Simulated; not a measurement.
# I on the 1x1 (100) surface of rock-salt TiC (cut with top plane C + Ti), one in a 2x2 cell, started at the site 'hollow C-C-Ti-Ti'

Host crystal: rock-salt TiC, a metal or without a clear band gap (PBE).

Computed with PBE (plane waves to 420 eV, PAW).

Slab: 33 atoms, 6.6 Å thick at the start under the adsorbate (thin: gaps and levels are the slab's own); k 5x5x1, smearing 0.1 eV, dipole-corrected; 16 atoms held, the rest relaxed; symmetry of the start imposed; no spin, no spin-orbit, no U, no dispersion correction. At the end it is bonded to 2 Ti. In PBE this state lies 0.10 eV over the lowest of the starts that converged ('top C').

- adsorption energy against ½ I2(g) = -0.29 eV
- work function of the top face = 5.55 eV
- change of the work function = 1.10 eV
- change of the step from the bottom to the top vacuum level, against the clean slab = 1.07 eV
- energy released by relaxation = 0.17 eV
- height of the binding atom over the mean of the host atoms within 0.3 Å of the top one = 2.594 Å
- nearest host atoms of the binding atom = Ti at 3.00 Å, Ti at 3.00 Å, C at 3.05 Å
- largest move of a host atom = 0.09 Å
- cost = around 10 core-minutes (rough)

A negative adsorption energy means that the adsorbate is more stable on the surface than in its reference.
